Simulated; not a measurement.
# The (100) surface of rutile TiO2 in its 1x1 cell (cut with top plane Ti, bottom plane Ti), relaxed from an ideal cut (the real face may reconstruct), outermost plane spacing 0.90 Å in the ideal cut (one of several cuts of this face), with 1 Ti a cell over the bulk's ratio (in the relaxation 2 O–Ti bonds formed; 2 O–Ti bonds broke; O ended outermost)

Method: PBE (plane waves to 420 eV, PAW).

Model: 16-atom slab, O10Ti6, 11.6 Å thick at the start, 9x6x1 mesh, Fermi-Dirac 0.025 eV, dipole correction, all atoms relaxed; start symmetry kept, larger cells not searched; no spin (no spin-polarised run to compare, though such a face may carry moments), no spin-orbit, no U. The slab shows no gap on its mesh.

* **work function of the top face**: 4.77 eV
* **ionisation potential (bulk valence edge below the top vacuum level)**: 7.40 eV
* **energy released by relaxation**: 3.46 eV
* **cost**: about 25 core-minutes (a rough figure)
